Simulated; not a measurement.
**S on the N site (S_N) in epsilon TaN**

Calculation: PBE, PAW (plane waves to 420 eV). Cell and caveats: 72-site cell; 4×4×4 Γ-centred k-points; start: the N site; no spin–orbit coupling; finite-size errors of tenths of an eV; the relaxation kept the symmetry of the starting site; flagged in the runs: a host that isn't quite at rest in this cell.

Neighbours after relaxation, in Å: of the S atom: Ta 2.24, Ta 2.35, Ta 2.35, Ta 2.35, Ta 2.35.

Formation energies E_f are those of the neutral cell. Chemical conditions: N-richest allowed (Δμ(N) = -0.67 eV, Δμ(S) = -0.78 eV, bounded by Ta3N5 (Cmcm), TaS2 (R3m); only phases computed here count, gases as isolated molecules at 0 K); Ta-richest allowed (Δμ(N) = -1.91 eV, Δμ(S) = -1.40 eV, bounded by Ta2N (P-31m), TaS2 (R3m); only phases computed here count, gases as isolated molecules at 0 K). Reference phases: N: N2 molecule in a box, S: S8 molecule in a box.

| charge | moment (μB) | point group | largest move off a lattice site (Å) | E_f, N-richest allowed (eV) | E_f, Ta-richest allowed (eV) |
|---|---|---|---|---|---|
| 0 | not spin-polarised | C2v | 0.31 | 3.92 | 3.30 |

Point groups are those of the whole cell at tolerances of 0.03 and 0.1 Å ("near" where only the looser one holds); none is given for unsettled states.

Flagged in the runs: a host that isn't quite at rest in this cell.

All states together cost very roughly 90 core-minutes.
